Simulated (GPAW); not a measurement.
**σxx against uniaxial strain in rock-salt SrO (space group 225): C11 (GPAW, LDA)**

```xyz
2
Lattice="0.0000 2.5384 2.5384 2.5003 0.0000 2.5384 2.5003 2.5384 0.0000" Properties=species:S:1:pos:R:3 pbc="T T T"
Sr     0.0000     0.0000     0.0000
O      2.5003     2.5384     2.5384
```

Level of theory: LDA (Perdew-Wang 92), GPAW PAW datasets LDA (gpaw-data 1.0.1) (plane waves; GPAW). Settings: mode = pw; ecut = 1040 eV; xc = LDA; kpts = 12 12 12; mesh shift (steps) = 0 0 0; occupations.name = fermi-dirac; occupations.width = 0.01 eV; nbands = -8; convergence.density = 1e-06 e/electron; convergence.energy = 1e-06 eV/electron; convergence.bands = -6; symmetry.symmorphic = false; symmetry.tolerance = 0.0005; maxiter = 120. The cell above is the first row's. The rows stretch one cube axis (x) by the strain ε and hold the other two. Stress is positive in tension. In all rows fractional positions and the k mesh are held.

| ε (%) | σxx (GPa) |
|---|---|
| -1.5 | -3.41 |
| -1.0 | -2.19 |
| -0.5 | -1.05 |
| 0.0 | 0.02 |
| 0.5 | 1.02 |
| 1.0 | 1.96 |
| 1.5 | 2.84 |
| 2.0 | ? |

Fit σxx against ε with a parabola, and predict the withheld value at ε = 2.0.

Least squares gives σxx = 0.020 + 2.0800·ε - 0.1352·ε². Residuals (row less fit): -0.006, 0.005, 0.004, 0.000, -0.006, -0.005, 0.004; standard error 0.006 (degrees of freedom: 4). The slope at ε = 0, 2.0800 GPa per cent, gives C11 ≈ 100 × 2.0800 = 208 GPa, for the static lattice. At the withheld row, σxx = 0.020 + 2.0800 × 2.0 - 0.1352 × 2.0² = 3.639 GPa. The calculation gives 3.66 GPa, 0.021 GPa above the prediction (0.3 % of the range of σxx in the table). The row lies outside the fitted rows, so this is an extrapolation. From the scatter of the fitted rows alone, a prediction at this place has a standard error of 0.011 GPa, so the miss is 1.8 times that.

Carrying the step between the two nearest rows on in a straight line would have given 3.72, off by 0.06; series whose last step already gives the withheld value aren't shown. The reference cell has the volume at which an earlier scan in this program and functional put its minimum by a fit. The runs keep the symmetry of the cell, so they don't test it for distortions. The unstrained cell stands at a pressure of -0.02 GPa, and the constants belong to that pressure. By symmetry this strain leaves no force on the atoms; the largest in the rows is 0.000 eV/Å. Cutoffs and mesh are single choices, not tested for convergence of this quantity. Series with a scatter that would blur these digits, or in which a gap closes, are not shown. Strain series were run only where this level's volume lies within 10 % of a first guess from the measured size.
